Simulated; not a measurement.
The reference is SiC in the wurtzite structure (space group P6_3mc, No. 186; a = 3.0919 Å, c = 5.0742 Å). Axes: x lies along a and z along c of the hexagonal cell.

Now apply this change: biaxial strain −3.26 %, plane normal [001], relaxed out of plane (Cartesian); in-plane vectors clamped, the third vector and the atoms free.

Levels (PAW, earlier PAW set): PBE (420 eV, no spin-orbit coupling); PBE+SOC (420 eV, noncollinear with spin-orbit coupling).

The geometry is relaxed with PBE.

| Item | Result |
|---|---|
| PBE electron mass | 0.27, 0.42, 0.42 mₑ (at K) |
| PBE lowest conduction level above the VBM at special points | K 1.85 eV; M 3.04 eV; L 3.07 eV; H 4.84 eV |
| PBE gap character | indirect, Γ → K |
| PBE smallest direct gap | 4.36 eV |

How does going to PBE+SOC change the electron mass, lowest conduction level above the VBM at special points, gap character and smallest direct gap?

The electron mass (principal values) remains 0.27, 0.42, 0.42 mₑ (at K); the lowest conduction level above the VBM at special points goes from K 1.85 eV; M 3.04 eV; L 3.07 eV; H 4.84 eV to K 1.85 eV; M 3.03 eV; L 3.06 eV; H 4.84 eV; the gap character stays indirect, Γ → K; the smallest direct gap is still 4.36 eV.

Single points use the geometry relaxed with PBE. The spin-orbit shifts are approximate. Effective masses come from finite differences of ±0.01 Å⁻¹. Stability against distortions was not tested.
